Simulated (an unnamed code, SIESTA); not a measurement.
A SIESTA input for a self-consistent single point of SnO2 (P4_2/mnm, 6 atoms in the cell) (DFT, GGA PBE, numerical atomic orbitals TZP, PseudoDojo PBE standard norm-conserving potentials (rewritten from UPF to PSML)):

```
# files in the folder: Sn.psml O.psml (PseudoDojo PBE standard)
SystemName  SnO2
SystemLabel siesta

NumberOfAtoms                6
NumberOfSpecies              2
%block ChemicalSpeciesLabel
  1 50 Sn
  2 8 O
%endblock ChemicalSpeciesLabel
LatticeConstant              1.0 Bohr
%block LatticeVectors
     9.217604045    0.000000000    0.000000000
     0.000000000    9.217604045    0.000000000
     0.000000000    0.000000000    6.204949745
%endblock LatticeVectors
AtomicCoordinatesFormat      Fractional
%block AtomicCoordinatesAndAtomicSpecies
     0.500000000    0.500000000    0.500000000  1
     0.000000000    0.000000000    0.000000000  1
     0.194030000    0.805970000    0.500000000  2
     0.805970000    0.194030000    0.500000000  2
     0.694030000    0.694030000    0.000000000  2
     0.305970000    0.305970000    0.000000000  2
%endblock AtomicCoordinatesAndAtomicSpecies

XC.functional                GGA
XC.authors                   PBE
PAO.BasisSize                TZP
PAO.EnergyShift              0.01 Ry
MeshCutoff                   350 Ry
%block kgrid.MonkhorstPack
    7   0   0  0.0
    0   7   0  0.0
    0   0  10  0.0
%endblock kgrid.MonkhorstPack
OccupationFunction           FD
ElectronicTemperature        10 K

MaxSCFIterations             150
SCF.Mixer.Method             Pulay
SCF.Mixer.Weight             0.2
SCF.Mixer.History            6
SCF.DM.Tolerance             1.0E-04
Diag.ParallelOverK           true
WriteForces                  true
```

**Question.** Write the same calculation as an input for the unnamed code.

**Answer.** One input that does it (others would too):

Unnamed-code input:
```yaml
crystal:
  lattice:
    - [4.877746, 0.000000, 0.000000]
    - [0.000000, 4.877746, 0.000000]
    - [0.000000, 0.000000, 3.283518]
  atoms:
    - { symbol: Sn, position_ang: [2.438873, 2.438873, 1.641759] }
    - { symbol: Sn, position_ang: [0.000000, 0.000000, 0.000000] }
    - { symbol: O, position_ang: [0.946429, 3.931317, 1.641759] }
    - { symbol: O, position_ang: [3.931317, 0.946429, 1.641759] }
    - { symbol: O, position_ang: [3.385302, 3.385302, 0.000000] }
    - { symbol: O, position_ang: [1.492444, 1.492444, 0.000000] }
basis:
  ecutwfc: 420.0 eV
kpoints:
  mp_grid: { grid: [7, 7, 10] }
hamiltonian:
  xc: pbe
  pseudopotentials: { paw: { folder: ./paw }, kind: paw }
scf:
  occupations: { method: fixed }
output:
  forces: true
  eigenvalues: true
  stress: true
```

Basis settings and potentials, where a program has them, do not carry over. This input uses DFT, PBE, plane waves, PAW files.

The starting cell comes from a database of computed structures (which also holds hypothetical and non-ambient phases and stackings), without a prior relaxation at this level. Its lattice was rescaled by a random factor within 2.5 % of one.
